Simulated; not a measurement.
Cell and atoms of amorphous B32N32C4:

```
CELL_PARAMETERS angstrom
      8.85962     0.00000     0.00000
      0.00000     8.85962     0.00000
      0.00000     0.00000     8.85962
ATOMIC_POSITIONS crystal
  B  0.43189 0.99397 0.36878
  B  0.07337 0.76395 0.66180
  B  0.11264 0.81403 0.17247
  B  0.69424 0.36835 0.68740
  B  0.83157 0.00497 0.91971
  B  0.98589 0.98247 0.46637
  B  0.09904 0.97116 0.96236
  B  0.38016 0.21470 0.26840
  B  0.18373 0.58053 0.18428
  B  0.19992 0.13069 0.46181
  B  0.37668 0.71749 0.72503
  B  0.71169 0.53103 0.07367
  B  0.53023 0.97200 0.90413
  B  0.59419 0.82695 0.52323
  B  0.36508 0.94505 0.10580
  B  0.85793 0.82347 0.47905
  B  0.93609 0.24039 0.57269
  B  0.80672 0.22411 0.09992
  B  0.98555 0.60939 0.08548
  B  0.71584 0.01426 0.32348
  B  0.15472 0.42850 0.92264
  B  0.29112 0.18719 0.88214
  B  0.22636 0.41515 0.38862
  B  0.00540 0.22151 0.89201
  B  0.44737 0.48217 0.19394
  B  0.42738 0.44142 0.82767
  B  0.31733 0.87724 0.58312
  B  0.79581 0.65386 0.67068
  B  0.48116 0.68618 0.98276
  B  0.90588 0.73211 0.89783
  B  0.94586 0.48225 0.73127
  B  0.64007 0.28578 0.20426
  N  0.29962 0.35502 0.88706
  N  0.46795 0.85674 0.00699
  N  0.77462 0.50402 0.70432
  N  0.73661 0.75528 0.55718
  N  0.53864 0.34921 0.74897
  N  0.01823 0.37824 0.85344
  N  0.83829 0.63208 0.01762
  N  0.04400 0.12690 0.50979
  N  0.14156 0.11842 0.90012
  N  0.58239 0.94214 0.40061
  N  0.68337 0.98808 0.83769
  N  0.22801 0.79316 0.69797
  N  0.27131 0.25672 0.38193
  N  0.05126 0.68719 0.22894
  N  0.39966 0.05839 0.21793
  N  0.54826 0.57819 0.09778
  N  0.12854 0.54316 0.03619
  N  0.48843 0.32728 0.22122
  N  0.72030 0.14412 0.22141
  N  0.95012 0.89373 0.93156
  N  0.45782 0.79349 0.60346
  N  0.95977 0.66914 0.74888
  N  0.43818 0.10890 0.85786
  N  0.19467 0.90904 0.08512
  N  0.30285 0.99627 0.47520
  N  0.01180 0.83507 0.53204
  N  0.11829 0.46809 0.49585
  N  0.75219 0.38124 0.12914
  N  0.87433 0.15729 0.97077
  N  0.85561 0.94511 0.37038
  N  0.43095 0.61402 0.84406
  N  0.30246 0.52111 0.27025
  C  0.67572 0.12107 0.74029
  C  0.78109 0.21845 0.65716
  C  0.01149 0.40850 0.57843
  C  0.54152 0.19394 0.77617
```

Methods: PBE, scalar-relativistic without spin-orbit coupling; r2SCAN, scalar-relativistic without spin-orbit coupling; HSE06, scalar-relativistic without spin-orbit coupling. The geometry was relaxed with PBE at the zone centre. Neutral PBE cell, which sets pressure and energy: sampling: a 2×2×2 Γ-centred mesh; Fermi-Dirac width 0.02 eV; no spin polarisation. Exact exchange is cut at the faces of this 9 Å cell, which leaves hybrid gaps a finite-size error.

Preparation: random packing, a CHGNet melt and quench, and a DFT relaxation. N atoms were pushed apart under 1.9 Å during the dynamics, to hinder bonds among them. The hot cell started wider than the set density and was brought back towards it in steps. It is the lowest in DFT energy of 2 quenches. It is a model cell: composition and starting density were chosen by hand, and all elements were melted together. No dispersion term was used. Its density started from a set value of 2.01 and ended at 2.01 g/cm³. The quench (nominally 580 K/ps over its main leg) was far faster than any real one, so the model tends to hold more defects than a real film. A cell of this size samples the disorder only roughly. The volume was held where the preparation left it.

Task: Give the pressure and the spacing of the highest filled and lowest empty levels.

Result: 
- Pressure on a 2×2×2 Γ-centred mesh: -23.0 kbar
- Largest force and stress component on that mesh (the relaxation ran on the zone centre alone): 0.19 eV/Å and 2.8 GPa
- Gap on a 2×2×2 Γ-centred mesh (PBE): 0.20 eV
- Gap at the zone centre (PBE): 0.33 eV
- Gap at the zone centre (r2SCAN): 0.45 eV
- Gap at the zone centre (HSE06): 0.82 eV
- Distance between the nearest levels spread over more than a fifth of the atoms or a third of the atoms of their main element (six at least) (PBE, zone centre): 0.33 eV

Task: At PBE and the zone centre, how localised are the states just below and above the Fermi level (participation number: the atoms over which a state spreads)?

Result: The highest filled state is spread over 17.2 atoms' worth, largest on C68, with weights by element (charge in smoothed Voronoi cells) C 0.36, B 0.35, N 0.29. The lowest empty state is spread over 11.5 atoms' worth, largest on B30, with weights by element (charge in smoothed Voronoi cells) B 0.67, N 0.27, C 0.07.

The PBE spacing changes from 0.33 eV at the zone centre to 0.20 eV on the 2×2×2 mesh, so it is a value of this cell and mesh.

Bonds are counted up to B-B 1.97 Å, B-N 1.80 Å, B-C 1.87 Å, N-N 1.70 Å, N-C 1.76 Å, C-C 1.78 Å. Two cations that share two anions don't count as bonded, nor two that share one unless they lie closer than B-B 1.80 Å, B-C 1.71 Å, C-C 1.63 Å.

A PBE run started with 1 μB on atoms that lack a bond or may hold spare charge lost its moments; other starts weren't tried.
